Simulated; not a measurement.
Related cells compared by their work function (top / bottom face where they differ).

Cell A: a slab of Os (hcp, P6₃/mmc) cut along (0001), 8 atoms, hexagonal cell of 2.75 Å (6.6 Å²), symmetry P-3m1, 15.1 Å thick under 16 Å of vacuum, in-plane vectors held at the crystal's; planes from bottom to top: Os × 8; all atoms within 0.5 Å of the crystal's sites, so no reconstruction; spin state with PBE: run without spin, k-point mesh 19×19×1.
```xyz
8
Lattice="2.7546 0.0000 0.0000 -1.3773 2.3856 0.0000 0.0000 0.0000 31.2143" Properties=species:S:1:pos:R:3 pbc="T T T"
Os     0.0000     1.5904     8.0687
Os     1.3773     0.7952    10.1617
Os     0.0000     1.5904    12.3395
Os     1.3773     0.7952    14.5265
Os     0.0000     1.5904    16.6877
Os     1.3773     0.7952    18.8748
Os     0.0000     1.5904    21.0526
Os     1.3773     0.7952    23.1456
```

Cell B: a slab of Os (hcp, P6₃/mmc) cut along (1 0 -1 0), 10 atoms, rectangular cell of 2.75 × 4.35 Å (12.0 Å²), symmetry Pmmn, 10.1 Å thick under 16 Å of vacuum, in-plane vectors held at the crystal's; planes from bottom to top: Os × 10; all atoms within 0.5 Å of the crystal's sites, so no reconstruction; spin state with PBE: run without spin, k-point mesh 17×11×1.
```
Os
1.0
    2.75460     0.00000     0.00000
    0.00000     4.34694     0.00000
    0.00000     0.00000    26.33739
Os
10
Direct
  0.00000   0.25000   0.30860
  0.50000   0.75000   0.33372
  0.50000   0.25000   0.39441
  0.00000   0.75000   0.42382
  0.00000   0.25000   0.48509
  0.50000   0.75000   0.51491
  0.50000   0.25000   0.57618
  0.00000   0.75000   0.60559
  0.00000   0.25000   0.66628
  0.50000   0.75000   0.69140
```

Plane-wave PAW calculations with the program, its default PAW set, cutoff 420 eV, 500 eV for r2SCAN. The structures are at rest with PBE, within the held lattices; other levels are single points on them. Neutral cells; Fermi-Dirac smearing of at most 0.10 eV in the solids, energies taken to zero width. The lattices are those relaxed with PBE, so at other levels the solids can be strained, which adds to the spread. The structures are the rest points that the relaxations reached, not proven lowest. Spin-orbit coupling is left out. Values are for these cell sizes. A dispersion term ran beside these levels; it doesn't touch the electrons. Vacuum level less Fermi level; the slabs are metallic.

Give the work function (top / bottom face where they differ) (eV) at the level PBE, cell by cell.


| cell | PBE |
|---|---|
| A | 5.28 |
| B | 5.08 |

With PBE the top face's value of A exceeds that of B by 0.2 eV.

How do the other levels compare?


| system | r2SCAN |
|---|---|
| A | 5.33 |
| B | 5.11 |

With r2SCAN the top face's value of A exceeds that of B by 0.22 eV.
